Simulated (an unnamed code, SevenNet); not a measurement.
## ZrSi (Cmcm, No. 63, 4 atoms in the cell; start mp-11322): properties by level of theory

```tsv
level (code)	equilibrium volume per atom (Å³/atom)	formation enthalpy (eV/atom)
SevenNet-0	17.82	-0.929
SevenNet-l3i5	17.84	-0.936
PBE-D4 (unnamed code)	___	-1.001
```

Task: Some entries are withheld; supply them.

Result: 
- PBE-D4 (unnamed code), equilibrium volume per atom (Å³/atom): 17.35

Caveats: the relaxation could not lower the start's symmetry, so the cell can be a saddle point above a distorted one (SevenNet-0, SevenNet-l3i5, PBE-D4). The unnamed code's density-functional and Hartree–Fock values are scalar-relativistic unless marked +SOC, with PAW data made under PBE.

Computed values are for the static lattice.

A start named mp-… is a Materials Project structure, which need not be a measured phase.
